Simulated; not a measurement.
Start from HgTe in the zinc blende structure (space group F-43m, No. 216; a = 6.5098 Å).

All numbers come from PBEsol, scalar-relativistic without spin-orbit coupling.

Strains are applied to the cell and any free atomic positions relax.

One change was made to it. Results:

```tsv
quantity	base	after
energy relative to the base (free energy F)	0 meV/atom	+42 meV/atom
pressure	0.0 GPa	4.9 GPa
band gap	zero	zero
```

What was done to the base?
A) isotropic strain +0.50 %
B) isotropic strain +1.50 %
C) isotropic strain −2.00 %
D) isotropic strain −3.00 %
E) isotropic strain −1.00 %

D, isotropic strain −3.00 %. For comparison, the energy relative to the base in the other runs: isotropic strain −1.00 % gives +4.3 meV/atom; isotropic strain +0.50 % gives +1.0 meV/atom; isotropic strain −2.00 % gives +18 meV/atom; isotropic strain +1.50 % gives +8.6 meV/atom.

A case with no gap was solved on a k-mesh chosen for an insulator, which is coarse for it. With Hg and Te present, leaving out spin-orbit coupling can change the band edges. Whether these cells are dynamically stable was not tested. The final runs are not spin-polarised. The zero gap is a real property of unstrained zinc blende HgTe, a semimetal whose filled and empty bands touch at Γ.
